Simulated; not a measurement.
## Pressure series in CsPbF3

Base system: CsPbF$_{3}$ in the cubic perovskite structure (space group Pm-3m, No. 221; a = 4.814 Å).

Cell and atoms are relaxed at each pressure.

Computed with PBEsol (PAW, without spin-orbit coupling).

Notes on the quantities. enthalpy: H = E + PV relative to the base's energy.

```tsv
case	band gap	width of the top valence band	enthalpy	density
base	2.62 eV	3.56 eV	–	5.91 g/cm³
pressure −2 GPa	2.83 eV	3.13 eV	-0.29 eV/atom	5.62 g/cm³
pressure −1 GPa	2.72 eV	3.35 eV	-0.14 eV/atom	5.77 g/cm³
pressure 0.3 GPa	2.59 eV	3.61 eV	+0.04 eV/atom	5.95 g/cm³
pressure 0.7 GPa	2.55 eV	3.69 eV	+0.10 eV/atom	6.00 g/cm³
pressure 1.5 GPa	2.47 eV	3.83 eV	+0.21 eV/atom	6.10 g/cm³
pressure 3 GPa	2.34 eV	4.08 eV	+0.41 eV/atom	6.26 g/cm³
pressure 5 GPa	…	…	+0.66 eV/atom	…
pressure 7.5 GPa	1.97 eV	4.71 eV	+0.98 eV/atom	6.69 g/cm³
pressure 10 GPa	1.79 eV	5.01 eV	+1.28 eV/atom	6.90 g/cm³
```

Problem. Some entries are withheld; estimate them.

Solution. 
- pressure 5 GPa, band gap: 2.17 eV
- pressure 5 GPa, width of the top valence band: 4.38 eV
- pressure 5 GPa, density: 6.47 g/cm³

With Pb present, leaving out spin-orbit coupling can change the band edges. Load acts through the strain it causes; cell and atoms are relaxed under it. No phonon test of stability was made. Competing high-pressure phases were not computed. Many cubic perovskites are stable only at high temperature; tilts and polar distortions were not tested.
